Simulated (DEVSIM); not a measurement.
Structure: abrupt GaP n-p junction, at 300 K.

Layer 1 from the left is GaP, thickness (μm) 0.520, Nd (cm⁻³) 1.8e15, τn (s) 1.3e-7, τp (s) 1.3e-7. Layer 2 from the left is GaP, thickness (μm) 0.930, Na (cm⁻³) 1.9e16, τn (s) 3.9e-6, τp (s) 1.3e-7.

Left contact: ohmic. Right contact: ohmic. Voltage is applied to the left contact. Recombination: SRH at mid-gap, Auger. Mobility is constant in doping.

This is a model device: material constants are rounded textbook-type values typed into the input, and sizes, dopings and lifetimes were drawn at random. Values at 300 K.

GaP: gap (eV) 2.26, affinity (eV) 3.8, permittivity 11.1, Nc (cm⁻³) 1.8e19, Nv (cm⁻³) 1.9e19, μn (cm²/Vs) 250, μp (cm²/Vs) 150, Cn (cm⁶/s) 1e-30, Cp (cm⁶/s) 1e-30.

Model (solved in DEVSIM): 1D drift-diffusion, Boltzmann statistics, complete ionisation; no tunnelling, impact ionisation, image-force lowering or self-heating.

**Question.** What does the simulation give for the dark forward voltage at 100 A/cm², the largest field in the device at zero bias, the dark forward voltage at 1 A/cm², the potential step across the device at zero bias?

**Answer.** dark forward voltage at 100 A/cm² 1.857 V; largest field in the device at zero bias 38000 V/cm; dark forward voltage at 1 A/cm² 1.687 V; potential step across the device at zero bias 1.843 V.
